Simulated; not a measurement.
Input and output of a self-consistent single point for KFe2Se2 (I4/mmm, 5 atoms in the cell) (unnamed code).

Level of theory: PBEsol, PAW files made with PBE (plane waves; the unnamed code).

```yaml
crystal:
  lattice:
    - [-1.87078, 1.87078, 7.37050]
    - [1.87078, -1.87078, 7.37050]
    - [1.87078, 1.87078, -7.37050]
  atoms:
    - { symbol: K, position: [0.00000, 0.00000, 0.00000] }
    - { symbol: Fe, position: [0.75000, 0.25000, 0.50000], spin: 4.0 }
    - { symbol: Fe, position: [0.25000, 0.75000, 0.50000], spin: 4.0 }
    - { symbol: Se, position: [0.64118, 0.64118, 0.00000] }
    - { symbol: Se, position: [0.35882, 0.35882, 0.00000] }
```
(The spins are starting values, not results.)

Reference input (self-consistent single point, DFT, PBEsol, plane waves, PAW files made with PBE): kpoints.mp_grid.grid = 7 7 7; hamiltonian.xc = pbesol; hamiltonian.pseudopotentials = {kind: paw} (the program's default PAW files); magnetization.spin_polarized = true; scf.occupations.method = cold; scf.occupations.width = 0.1 eV. This run's input differs from it in these lines:

Unnamed-code input:
```diff
@@ -12,3 +12,3 @@
 kpoints:
-  mp_grid: { grid: [7, 7, 7] }
+  mp_grid: { grid: [8, 8, 8] }
 hamiltonian:
@@ -19,3 +19,3 @@
 scf:
-  occupations: { method: cold, width: 0.1 }
+  occupations: { method: cold, width: 0.03 }
 output:
```

Output, abridged:

```
SCF iter   1: F=—  HF=-21263.766081 eV  |F-HF|=—  |Δ(HF+E_count)|=         —  Δρ=6.56e-2 (↑3.14e-2 ↓6.56e-2)  dr2=5.61e0  dr2_m=1.57e0  M=5.911 μB ∫|m|=6.033 μB  β_m=0.30  ethr=3.10e-3  ⟨swp⟩=7.9  Hψ=22630  notcnv=0  defer=3
Mixer restart at iter 1: flushing history
all-band conjugate gradients solve this SCF's bands
preconditioner: auto → Kerker (q_TF=auto, 2.575 Å⁻¹)
   [... lines left out ...]
SCF iter  16: F=—  HF=-21264.519827 eV  |F-HF|=—  |Δ(HF+E_count)|=   1.08e-7  S|Δr|=    0.00e0  Δρ=5.18e-6 (↑2.96e-6 ↓5.18e-6)  dr2=1.20e-7  dr2_m=2.08e-9  M=5.908 μB ∫|m|=6.052 μB  β_m=0.69  ethr=1.21e-9  ⟨swp⟩=1.8  Hψ=5780  notcnv=0  defer=614
SCF iter  17: F=-21264.519827 eV  HF=-21264.519827 eV  |F-HF|=8.30e-9  |Δ(HF+E_count)|=   1.22e-8  S|Δr|=    0.00e0  Δρ=2.62e-6 (↑1.02e-6 ↓2.62e-6)  dr2=1.69e-8  dr2_m=1.13e-9  M=5.908 μB ∫|m|=6.052 μB  ethr=1.37e-10  ⟨swp⟩=10.1  Hψ=22916  notcnv=0
SCF 1 converged in 17 iterations: F = -21264.519827 eV  dr2 = 1.69e-8
Stability not checked (fill_not_monotonic)
Magnetization: 5.9076 μB (39.4538 up, 33.5462 down)
Absolute magnetization: 6.0493 μB (∫|ρ↑−ρ↓|, with the PAW one-centre terms)
Spin contamination: 0.1136 ħ² per cell (⟨S²⟩ above its minimum at these occupations)
Per-site moments (μB): [0.02497, 2.74942, 2.74942, 0.05588, 0.05588]
Free energy (F): -21264.519827 eV
Internal energy: -21264.520014 eV  (E = F + TS)
   [... lines left out ...]
Fermi energy:    9.746292 eV
   [... lines left out ...]
  atom   5  Se    -0.00000000    -0.00000000    -0.09521097
--- Stress (GPa, compression-positive) ---
       -2.391419      -0.000000      -0.000000
       -0.000000      -2.391419      -0.000000
       -0.000000       0.000000      -1.741277
  P = ⅓ Tr σ = -2.1747 GPa (-21.747 kbar)
  The stress holds the Pulay correction. Without it, at fixed plane waves, as pw.x and ABINIT print it: P = -2.2209 GPa
```

The run converged in 17 iterations. Against the reference run the free energy rises by 1.2 meV/atom, the pressure goes from -1.94 to -2.17 GPa, the largest force goes from 0.018 to 0.095 eV/Å and the size of the net moment hardly changes (1.20 to 1.18 μB/atom). Mesh and smearing width changed together, so these shifts can't be assigned to either alone, and neither run is shown to be converged with the k-mesh: a narrower width in a metal needs a denser mesh.

The starting cell comes from a database of computed structures (which also holds hypothetical and non-ambient phases and stackings), without a prior relaxation at this level. Its lattice was rescaled by a random factor within 2.5 % of one. The magnetic order is ferromagnetic, as typed; antiferromagnetic orders, which are expected to lie lower in this compound, were not tried. The unnamed code's pressure includes its estimate of the finite-basis (Pulay) stress.

Cost on one core of a shared machine: roughly 40 s.
